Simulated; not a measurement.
## Effect of uniaxial strain ε_zz = −2.50 % on BeTe

The reference is BeTe in the zinc blende structure (space group F-43m, No. 216; a = 5.604 Å). Axes: x, y, z lie along the cube axes.

Modification: uniaxial strain ε_zz = −2.50 %, all other strain components held at zero, atoms relaxed at fixed cell.

Calculations: PBEsol (PAW, no spin-orbit coupling). k-mesh 10×10×10 (Γ-centred); smearing 0.05 eV (Fermi–Dirac).

* **Volume per atom**: 21.45 Å³ (base 22.00 Å³)
* **Space group**: I-4m2 (No. 119) (base F-43m (No. 216))
* **Energy relative to the base (free energy F)**: +4.4 meV/atom
* **Pressure (mean of the normal stresses, compression positive)**: 16.1 kbar (base 0.1 kbar)
* **Band gap**: 1.57 eV (base 1.84 eV)
* **Gap character**: indirect, Γ → M
* **Smallest direct gap**: 3.47 eV (base 3.61 eV)
* **Electron mass**: 1.4 mₑ along k, 0.25 mₑ across (at M, the cubic X point on the z axis) (base 1.4 mₑ along k, 0.25 mₑ across (at X))
* **Valence-band top at Γ (three highest levels, from the VBM)**: 0.00, -0.13, -0.13 eV (base 0.00, 0.00, 0.00 eV)
* **Stress (xx, yy, zz, yz, xz, xy; compression positive)**: (1.12, 1.12, 2.59, 0.00, 0.00, 0.00) GPa

Final structure:

```
BeTe
1.0
    0.00000     2.80217     2.73211
    2.80217     0.00000     2.73211
    2.80217     2.80217     0.00000
Be Te
1 1
Direct
  0.00000   0.00000   0.00000
  0.25000   0.25000   0.25000
```

With Te present, leaving out spin-orbit coupling can change the band edges. Masses are band curvatures over ±0.01 Å⁻¹ around the edge. Along k means along the line from Γ to the band edge. Whether these cells are dynamically stable was not tested. Labels are those of the standard path for the cell's own space group.
